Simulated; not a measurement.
**Stackings of Mg-slab on WS2**

Shifts are of the upper layer in fractions of its own cell; each row is held in its registry by symmetry or ends near it. The vacuum step is the top level less the bottom one. Each registry was relaxed from one starting spacing only, so a row may be a local minimum: with the facing Mg over the same hollow of WS2, one row ends at 2.68 Å and another at 2.27 Å. Differences between rows therefore needn't come from registry alone, and the order of energies holds only for the minima found. Sheets (WS2 trigonal-prismatic (1H); layers strained to one cell).

Calculation: PBE+D3(BJ) (plane waves to 420 eV, PAW). No spin–orbit coupling; with elements this heavy it can move edges by tenths of an eV. A dipole correction is on.

```csv
registry and contact,space group,spacing (Å),energy over the lowest (meV/Å²),vacuum step (eV)
"antiparallel, shifted by (1/3,2/3), started at 2.9 Å; facing atoms over hollows or bridges",P3m1,2.68,12.6,-0.51
"antiparallel, shifted by (2/3,1/3), started at 2.9 Å; facing atoms over hollows or bridges",P3m1,2.24,10.9,-0.69
"parallel, no shift, started at 2.9 Å; facing atoms over hollows or bridges",P3m1,2.72,14.0,-0.49
"parallel, shifted by (1/3,2/3), started at 2.9 Å; facing Mg atop S",P3m1,2.68,0.0,-0.42
"parallel, shifted by (2/3,1/3), started at 2.9 Å; facing atoms over hollows or bridges",P3m1,2.27,8.3,-0.72
```
